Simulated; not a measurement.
A set of cells, compared by their band gap.

Cell A: C (diamond, Fd-3m), 2 atoms in the cell, k-point mesh 16×16×16 on the run's own vectors.
```cif
data_C8
_chemical_formula_sum 'C8'
_space_group_name_H-M_alt 'Fd-3m :1'
_space_group_IT_number 227
_space_group_name_Hall 'F 4d 2 3 -1d'
_cell_length_a 3.55704
_cell_length_b 3.55704
_cell_length_c 3.55704
_cell_angle_alpha 90.000
_cell_angle_beta 90.000
_cell_angle_gamma 90.000
loop_
_atom_site_label
_atom_site_type_symbol
_atom_site_symmetry_multiplicity
_atom_site_Wyckoff_symbol
_atom_site_fract_x
_atom_site_fract_y
_atom_site_fract_z
_atom_site_occupancy
C1 C 8 b 0.50000 0.50000 0.50000 1
```
(The calculation used a cell of 2 atoms; values per cell refer to that cell.)

Cell B: P (black phosphorus, Cmce), 4 atoms in the cell, k-point mesh 10×8×10 on the run's own vectors.
```cif
data_P8
_chemical_formula_sum 'P8'
_space_group_name_H-M_alt 'Cmce'
_space_group_IT_number 64
_space_group_name_Hall '-C 2ac 2'
_cell_length_a 3.32250
_cell_length_b 10.19295
_cell_length_c 4.16151
_cell_angle_alpha 90.000
_cell_angle_beta 90.000
_cell_angle_gamma 90.000
loop_
_space_group_symop_operation_xyz
  'x, y, z'
  '-x, -y, -z'
  '-x+1/2, -y, z+1/2'
  'x+1/2, y, -z+1/2'
  'x, -y, -z'
  '-x, y, z'
  '-x+1/2, y, -z+1/2'
  'x+1/2, -y, z+1/2'
  'x+1/2, y+1/2, z'
  '-x+1/2, -y+1/2, -z'
  '-x, -y+1/2, z+1/2'
  'x, y+1/2, -z+1/2'
  'x+1/2, -y+1/2, -z'
  '-x+1/2, y+1/2, z'
  '-x, y+1/2, -z+1/2'
  'x, -y+1/2, z+1/2'
loop_
_atom_site_label
_atom_site_type_symbol
_atom_site_symmetry_multiplicity
_atom_site_Wyckoff_symbol
_atom_site_fract_x
_atom_site_fract_y
_atom_site_fract_z
_atom_site_occupancy
P1 P 8 f 0.00000 0.10645 0.07172 1
```
(The calculation used a cell of 4 atoms; values per cell refer to that cell.)

Plane-wave PAW calculations with the program, its PAW set soft_1, cutoff 420 eV. The structures are at rest with PBE+D3(BJ); other levels are single points on them. Neutral cells; Fermi-Dirac smearing of at most 0.05 eV in the solids, energies taken to zero width. The lattices are those relaxed with PBE+D3(BJ), so at other levels the solids can be strained. A dispersion term ran beside these levels; it doesn't touch the electrons. Gaps are highest filled to lowest empty Kohn-Sham level on the run's k-point mesh, states of defects and surfaces included; edges off the mesh make the true gap smaller, and under 0.08 eV counts as none; a gap is called direct where the least direct separation is within 0.02 eV of it.

Predict the band gap (eV) of each cell with PBE.


```csv
cell,PBE
A,4.16 (indirect)
B,none
```

With PBE the value of A exceeds that of B by 4.16 eV.
